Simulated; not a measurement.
Amorphous cells of Ge, O: the gap between the highest filled and lowest empty level at the zone centre, by PBE and by a single point of r2SCAN on the same geometry (PBE, scalar-relativistic without spin-orbit coupling (plane waves to 420 eV, PAW); r2SCAN at 500 eV). The networks come from melt-quench runs on the CHGNet potential at compositions and starting densities chosen by hand, with anions pushed apart in the CHGNet dynamics, and DFT then relaxed them. The cells are small and were quenched far faster than real films, so single cells scatter. Defect or tail levels can set these gaps. The rows are the first to finish with both values and no moments.

```json
[
 {"cell": "A (Ge22O40, 3.73 g/cm3)", "PBE gap x (eV)": "0.74", "r2SCAN gap y (eV)": "0.79"},
 {"cell": "B (Ge20O40, 3.38 g/cm3)", "PBE gap x (eV)": "1.78", "r2SCAN gap y (eV)": "2.33"},
 {"cell": "C (Ge22O40, 3.61 g/cm3)", "PBE gap x (eV)": "2.32", "r2SCAN gap y (eV)": "2.77"},
 {"cell": "D (Ge20O40, 3.48 g/cm3)", "PBE gap x (eV)": "2.35", "r2SCAN gap y (eV)": "2.93"},
 {"cell": "E (Ge18O36, 3.55 g/cm3)", "PBE gap x (eV)": "2.43", "r2SCAN gap y (eV)": "3.01"},
 {"cell": "F (Ge18O36, 4.08 g/cm3)", "PBE gap x (eV)": "2.75", "r2SCAN gap y (eV)": "withheld"},
 {"cell": "G (Ge30O60, 3.63 g/cm3)", "PBE gap x (eV)": "2.84", "r2SCAN gap y (eV)": "3.44"}
]
```

### Question
Fit a straight line through the 6 full rows and predict the withheld value for F (Ge18O36, 4.08 g/cm3).

### Answer
Means: x = 2.077, y = 2.545. Slope = Σ(Δx Δy) / Σ(Δx²) = 3.417 / 2.716 = 1.26; the r.m.s. residual is 0.085. Prediction: 2.545 + 1.26 × (2.75 − 2.077) = 3.39. The run gave 3.34, 0.05 below the line.
